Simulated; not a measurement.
Start of a relaxation of rutile-type MgF2 (1 0 0) on rutile SnO2 (1 0 0) (film strained to the substrate, faces as cut), prepared with a machine-learned potential:

```yaml
crystal:
  lattice:
    - [3.23842, 0.00000, -0.00829]
    - [3.23842, 4.82742, -0.01010]
    - [-2.77403, -2.02023, 30.64817]
  atoms:
    - { symbol: Sn, position: [0.03269, 0.06124, 0.12656] }
    - { symbol: Sn, position: [0.99580, 0.52805, 0.04654] }
    - { symbol: O, position: [0.32740, 0.23904, 0.09559] }
    - { symbol: O, position: [0.31404, 0.73764, 0.07840] }
    - { symbol: Sn, position: [0.10300, 0.12934, 0.28390] }
    - { symbol: Sn, position: [0.06737, 0.59550, 0.20511] }
    - { symbol: O, position: [0.74439, 0.39140, 0.17431] }
    - { symbol: O, position: [0.74012, 0.88085, 0.15724] }
    - { symbol: O, position: [0.39653, 0.30853, 0.25302] }
    - { symbol: O, position: [0.38869, 0.80124, 0.23586] }
    - { symbol: Sn, position: [0.17622, 0.19824, 0.44236] }
    - { symbol: Sn, position: [0.14019, 0.66196, 0.36246] }
    - { symbol: O, position: [0.81895, 0.45593, 0.33168] }
    - { symbol: O, position: [0.80880, 0.95075, 0.31461] }
    - { symbol: O, position: [0.46737, 0.37840, 0.41041] }
    - { symbol: O, position: [0.46389, 0.86626, 0.39378] }
    - { symbol: Mg, position: [0.36436, 0.40653, 0.62533] }
    - { symbol: Mg, position: [0.34062, 0.86330, 0.55170] }
    - { symbol: F, position: [0.93744, 0.73778, 0.51803] }
    - { symbol: F, position: [0.07041, 0.22495, 0.65293] }
    - { symbol: F, position: [0.65956, 0.58434, 0.59488] }
    - { symbol: F, position: [0.62687, 0.10116, 0.57804] }
    - { symbol: Mg, position: [0.42729, 0.47233, 0.77094] }
    - { symbol: Mg, position: [0.39518, 0.94052, 0.69820] }
    - { symbol: F, position: [0.07046, 0.73843, 0.66792] }
    - { symbol: F, position: [0.12727, 0.29917, 0.80160] }
    - { symbol: F, position: [0.72380, 0.65032, 0.74190] }
    - { symbol: F, position: [0.71739, 0.14388, 0.72717] }
    - { symbol: Mg, position: [0.50699, 0.52156, 0.91672] }
    - { symbol: Mg, position: [0.46265, 0.00091, 0.84369] }
    - { symbol: F, position: [0.14024, 0.79853, 0.81574] }
    - { symbol: F, position: [0.13654, 0.42200, 0.95063] }
    - { symbol: F, position: [0.76987, 0.73389, 0.89065] }
    - { symbol: F, position: [0.78938, 0.20147, 0.87474] }
```

These are PBE (plane waves to 420 eV, PAW) values and carry that method's errors. Scalar-relativistic, without spin–orbit coupling; the runs are not spin-polarised. Its k-point mesh 9×5×1, Fermi–Dirac width 0.05 eV.

Held fixed: cell quantities a, b, gamma; free forces relaxed under 0.04 eV/Å.

Problem. What does it relax into, and how much energy is released?

Solution. The energy falls by 0.338 eV, and the end has space group P1.

```yaml
crystal:
  lattice:
    - [3.23837, 0.00004, -0.02006]
    - [3.23852, 4.82735, 0.01236]
    - [-2.88468, -1.80287, 30.93363]
  atoms:
    - { symbol: Sn, position: [0.84367, 0.08869, 0.13560] }
    - { symbol: Sn, position: [0.79175, 0.56385, 0.05568] }
    - { symbol: O, position: [0.12587, 0.27816, 0.10584] }
    - { symbol: O, position: [0.09588, 0.78719, 0.08458] }
    - { symbol: Sn, position: [0.94228, 0.13885, 0.29158] }
    - { symbol: Sn, position: [0.89357, 0.61321, 0.21359] }
    - { symbol: O, position: [0.57090, 0.40758, 0.18389] }
    - { symbol: O, position: [0.56109, 0.89953, 0.16525] }
    - { symbol: O, position: [0.22882, 0.32389, 0.26176] }
    - { symbol: O, position: [0.21802, 0.81754, 0.24376] }
    - { symbol: Sn, position: [0.03692, 0.19516, 0.44924] }
    - { symbol: Sn, position: [0.99057, 0.66514, 0.36956] }
    - { symbol: O, position: [0.67002, 0.45758, 0.34005] }
    - { symbol: O, position: [0.65524, 0.95480, 0.32191] }
    - { symbol: O, position: [0.31880, 0.38488, 0.41935] }
    - { symbol: O, position: [0.31678, 0.86835, 0.40044] }
    - { symbol: Mg, position: [0.49152, 0.40753, 0.61734] }
    - { symbol: Mg, position: [0.45978, 0.86813, 0.54402] }
    - { symbol: F, position: [0.08072, 0.71947, 0.51495] }
    - { symbol: F, position: [0.20451, 0.22256, 0.64653] }
    - { symbol: F, position: [0.77836, 0.59410, 0.58955] }
    - { symbol: F, position: [0.75188, 0.10379, 0.57154] }
    - { symbol: Mg, position: [0.58414, 0.45472, 0.76337] }
    - { symbol: Mg, position: [0.53894, 0.93013, 0.69037] }
    - { symbol: F, position: [0.21355, 0.72820, 0.66188] }
    - { symbol: F, position: [0.29391, 0.27332, 0.79295] }
    - { symbol: F, position: [0.87416, 0.63722, 0.73468] }
    - { symbol: F, position: [0.86576, 0.13154, 0.71986] }
    - { symbol: Mg, position: [0.69334, 0.48485, 0.91015] }
    - { symbol: Mg, position: [0.63099, 0.97740, 0.83630] }
    - { symbol: F, position: [0.30508, 0.77599, 0.80764] }
    - { symbol: F, position: [0.32187, 0.38600, 0.94138] }
    - { symbol: F, position: [0.94657, 0.70602, 0.88236] }
    - { symbol: F, position: [0.95651, 0.18008, 0.86568] }
```
